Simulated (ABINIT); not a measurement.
ABINIT is run on GaAs (F-43m, 2 atoms in the cell), and the run fails. The aim is a self-consistent single point with DFT, PBE, plane waves, norm-conserving pseudopotentials (PseudoDojo nc-sr-05 PBE standard).

Cell that was meant: a = 4.0660 Å, b = 4.0660 Å, c = 4.0660 Å, α = 60.00°, β = 60.00°, γ = 60.00°.

Part of the input:

```
ngkpt 5 5 5
nshiftk 1
shiftk 0 0 0
nstep 3
tolvrs 1.0e-10
prtwf 0
prtden 0
```

The program printed (abridged):

```
--- !BeginCycle
solver: {iscf: 7, nstep: 3, nline: 4, wfoptalg: 0, }
tolerances: {tolvrs: 1.00E-10, }
...

     iter   Etot(hartree)      deltaE(h)  residm     vres2
 ETOT  1  -179.98586301945    -1.800E+02 1.375E+00 1.920E+03
 ETOT  2  -182.26641500995    -2.281E+00 1.016E-01 2.628E+03
 ETOT  3  -182.51259621656    -2.462E-01 4.536E-02 4.460E+02

 Cartesian components of stress tensor (hartree/bohr^3)
  sigma(1 1)= -3.92219070E-03  sigma(3 2)=  0.00000000E+00
  sigma(2 2)= -3.92219070E-03  sigma(3 1)=  0.00000000E+00
  sigma(3 3)= -3.92219070E-03  sigma(2 1)=  0.00000000E+00
 scprqt:  WARNING -
  nstep=    3 was not enough SCF cycles to converge;
  potential residual=  4.460E+02 exceeds tolvrs=  1.000E-10

 ----iterations are completed or convergence reached----

 reduced coordinates (array xred) for    2 atoms
       0.000000000000      0.000000000000      0.000000000000
   [... lines left out ...]
 Fermi (or HOMO) energy (hartree) =   0.13823   Average Vxc (hartree)=  -0.35319
 Fermi (or HOMO) energy (eV) =   3.76135   Average Vxc (eV)=  -9.61075
   [... lines left out ...]

--- !EnergyTerms
kinetic             :  1.41200209674370E+02
hartree             :  5.97167662233790E+01
xc                  : -4.49863588968563E+01
Ewald energy        : -9.75123745186797E+01
psp_core            :  4.67914410745703E+00
local_psp           : -1.53547591068200E+02
non_local_psp       : -9.20622423329596E+01
internal            : -1.82512446811489E+02
'-kT*entropy'       : -1.49405074828150E-04
total_energy        : -1.82512596216564E+02
total_energy_eV     : -4.96642031493412E+03
band_energy         : -1.75820452469940E+01
...

-Cartesian components of stress tensor (GPa)         [Pressure=  1.1539E+02 GPa]
- sigma(1 1)= -1.15394815E+02  sigma(3 2)=  0.00000000E+00
- sigma(2 2)= -1.15394815E+02  sigma(3 1)=  0.00000000E+00
- sigma(3 3)= -1.15394815E+02  sigma(2 1)=  0.00000000E+00

 Calculation completed.
```

Task: Find the mistake and give the fix.

Result: The fault is an iteration limit that is too low. The loop is cut before its threshold is met, so whatever is printed at the end is not self-consistent. To fix it, raise the limit, or leave it to the default. The run ended unconverged after 3 iterations.

An input that runs soundly differs in these lines (not the only fix; some lines may just follow from the change or write a value another way):
```diff
-nstep 3
+nstep 80
```

With that input, the run converged in 13 iterations: free energy E − TS -4967.80 eV; Fermi level (on the code's own zero) 3.72 eV; pressure 0.13 GPa (DFT, PBE, plane waves, norm-conserving pseudopotentials (PseudoDojo nc-sr-05 PBE standard)).

On the sound input: the starting cell comes from a database of computed structures (which also holds hypothetical and non-ambient phases and stackings), without a prior relaxation at this level. The run gives no clean gap (levels at the Fermi energy touch, overlap or are partly filled at this smearing), which alone does not show that the compound is a metal.
